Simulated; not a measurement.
Subject: the formation energy of WSi12 (P6/mmm) from the elements. Reaction: W (bcc) + 12 Si (diamond) → WSi12 (P6/mmm). Negative: the products are lower in energy. The value is per atom of the solid.

WSi12 (P6/mmm), 13 atoms in the cell; this is a structure built by hand that this text hasn't matched to a measured one; spin state with PBE: run without spin, k-point mesh 6×6×6 on the run's own vectors.
```xyz
13
Lattice="0.0000 0.0000 5.1692 7.0966 0.0000 0.0000 -3.5483 6.1459 0.0000" Properties=species:S:1:pos:R:3 pbc="T T T"
W      0.0000     0.0000     0.0000
Si     2.3715     0.0000     3.8077
Si     2.3715     0.0000     1.3615
Si     1.1858     2.0538     3.8077
Si     1.1858     2.0538     1.3615
Si    -1.1858     2.0538     3.8077
Si    -1.1858     2.0538     1.3615
Si     4.7251     0.0000     3.8077
Si     4.7251     0.0000     1.3615
Si     2.3626     4.0921     3.8077
Si     2.3626     4.0921     1.3615
Si     4.7341     4.0921     3.8077
Si     4.7341     4.0921     1.3615
```

W (bcc, Im-3m), 1 atom in the cell; spin state with PBE: run without spin, k-point mesh 26×26×26 on the run's own vectors. Conventional cell: a = b = c = 3.159 Å, α = β = γ = 90.00°.

Si (diamond, Fd-3m), 2 atoms in the cell, k-point mesh 10×10×10 on the run's own vectors. Conventional cell: a = b = c = 5.421 Å, α = β = γ = 90.00°.

Plane-wave PAW calculations with the program, its PAW set soft_1, cutoff 420 eV, 500 eV for r2SCAN. The structures are at rest with PBE+D3(BJ); other levels are single points on them. Neutral cells; Fermi-Dirac smearing of at most 0.10 eV in the solids, energies taken to zero width. The lattices are those relaxed with PBE+D3(BJ), so at other levels the solids can be strained, which adds to the spread. A dispersion term (D3(BJ), or D4 for r2SCAN) was computed beside these levels and is taken off wherever the name lacks it. No zero-point or thermal terms. Cells are local rest points, mostly with their start's symmetry. The runs are scalar-relativistic, without spin-orbit coupling.

Q: Estimate the value that PBE+D3(BJ) returns for this input.

A: 0.34 eV/atom, for W (bcc) + 12 Si (diamond) → WSi12 (P6/mmm).

Q: How does the value move with the functional?

A: 
| Method | value (eV/atom) | less PBE+D3(BJ) |
|---|---|---|
| PBE | 0.37 | 0.03 |
| r2SCAN | 0.46 | 0.12 |

The levels span 0.12 eV/atom, from PBE+D3(BJ) (0.34) to r2SCAN (0.46).
